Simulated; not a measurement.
Pressure series in NbSi2

Base system: NbSi$_{2}$ (space group P6_422, No. 181; a = 4.810 Å, c = 6.618 Å).

Cell and atoms are relaxed at each pressure.

Calculations: Kohn–Sham DFT with the PBE functional, run with PAW and 420 eV plane waves, spin-orbit coupling left out, earlier PAW set.

```csv
change,shortest interatomic distance,c/a ratio
base,2.575 Å,1.376
pressure −2 GPa,2.583 Å,1.374
pressure −1 GPa,2.579 Å,1.375
pressure 3 GPa,(withheld),(withheld)
pressure 7 GPa,2.547 Å,1.381
pressure 15 GPa,2.520 Å,1.385
pressure 30 GPa,2.479 Å,1.391
pressure 50 GPa,2.434 Å,1.397
pressure 75 GPa,2.390 Å,1.402
pressure 100 GPa,2.353 Å,1.405
```

### Question
What belongs in the blanks?

### Answer

- pressure 3 GPa, shortest interatomic distance: 2.562 Å
- pressure 3 GPa, c/a ratio: 1.378

Load acts through the strain it causes; cell and atoms are relaxed under it. No phonon test of stability was made. Competing high-pressure phases were not computed. All final runs are without spin polarisation. An odd electron count without spin: NbSi2.
